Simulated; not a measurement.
```yaml
crystal:
  lattice:
    - [2.28429, 0.00000, 0.00000]
    - [0.00000, 2.28429, 0.00000]
    - [0.00000, 0.00000, 2.28429]
  atoms:
    - { symbol: Ni, position: [0.00000, 0.00000, 0.00000], spin: 1.0 }
```

### Question
Started from parallel moments at a Fermi-Dirac width of 0.03 eV, does a moment survive in PBEsol?

### Answer
Yes: total moment 0.51 μB a cell, absolute 0.54 μB. A nonmagnetic transport calculation would be of the wrong state; other orders weren't tried.

Spin-orbit coupling is left out.

Ni (Pm-3m) is not the form stable at room temperature and pressure; it is a metastable, high-pressure, high- or low-temperature or hypothetical form.
